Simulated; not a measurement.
rock salt AgCl, (110) cell, strained to AgBr (held in plane at the lattice of AgBr): strain +4.07 and +4.07 % in plane, -5.43 % along the normal after relaxing.

```xyz
4
Lattice="4.1295 0.0000 0.0000 0.0000 5.8400 0.0000 0.0000 0.0000 3.7527" Properties=species:S:1:pos:R:3 pbc="T T T"
Ag     0.0000     0.0000     0.0000
Cl     0.0000     2.9200     0.0000
Ag     2.0648     2.9200     1.8764
Cl     2.0648     0.0000     1.8764
```

Values marked by level come from PBE (plane waves to 420 eV, PAW); r2SCAN (plane waves to 500 eV, PAW); PBE with spin-orbit coupling (plane waves to 420 eV, PAW); HSE06 (plane waves to 420 eV, PAW). Geometries and values that name no level are of the first. Values not marked SOC have no spin–orbit coupling; PBE gaps are too small against experiment. Its k-point mesh 8×5×8, Fermi–Dirac width 0.01 eV. HSE06 ran on meshes of its own (5×4×5); its edges and gaps are taken over the mesh and over extra points off it, mostly where PBE has its edges. The other levels' edges are read on the 8×5×8 mesh alone, which misses the zone boundary along the second axis, so their gaps can be somewhat too large.

All levels ran on one geometry.

| level | mesh | gap (eV) | valence edge over the mean potential (eV) | conduction edge (eV) |
|---|---|---|---|---|
| PBE | 8×5×8 | 0.72 | 1.67 | 2.38 |
| r2SCAN | 8×5×8 | 1.26 | 1.35 | 2.61 |
| HSE06 | 5×4×5 | (withheld) | (withheld) | (withheld) |
| PBE+SOC | 8×5×8 | 0.70 | 1.69 | 2.38 |

Q: Complete the blanks.

A: 
- HSE06, gap (eV): 2.19
- HSE06, valence edge over the mean potential (eV): 0.65
- HSE06, conduction edge (eV): 2.84
